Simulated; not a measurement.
# Molecules adsorbed on wurtzite AlN(10-10)

The slab is wurtzite AlN(10-10), 3x2 cell, 3 double layers, lowest double layer fixed; cell 9.3 x 10.0 Å; about 6 Å thick over the host's atoms, 24 atoms held. Computed with PBE-D3(BJ) (plane waves to 420 eV, PAW). Energies are static, against the free molecule and the relaxed surface, one molecule a surface cell, each from one prepared geometry; negative means bound. Cells are small and meshes coarse, so shifts of a tenth of an eV are possible. Spin was allowed only where an open shell was expected (on metallic slabs mostly not); no spin-orbit coupling or Hubbard U.

| molecule | D3 part (eV) | adsorption energy (eV) |
|---|---|---|
| SiH4 | -0.37 | -0.64 |
| H2 | -0.13 | -0.31 |
| GeH4 | -0.34 | -0.57 |
| NH3 | -0.26 | -1.85 |
| PH3 | -0.34 | -1.01 |
| CO2 | -0.32 | ? |

Fit the adsorption energy against its dispersion part for the complete rows, predict the missing entry, and say how much of the differences in binding between the molecules the dispersion term explains on this surface.

Means: D3 part -0.288, adsorption energy -0.876 eV; sum of products of deviations 0.0339, sum of squared deviations of the D3 part 0.0379; slope 0.89, intercept -0.62 eV, scatter 0.53 eV (root mean square). Prediction: 0.89 x (-0.32) + (-0.62) = -0.90 eV; computed: -2.42 eV, a miss of 1.52 eV. CO2 is chemisorbed here, with its C bound to a surface N and its O atoms to Al, which the dispersion part doesn't capture. The scatter is nearly the spread of the energies (0.54 eV), so the dispersion part explains little of the differences here.
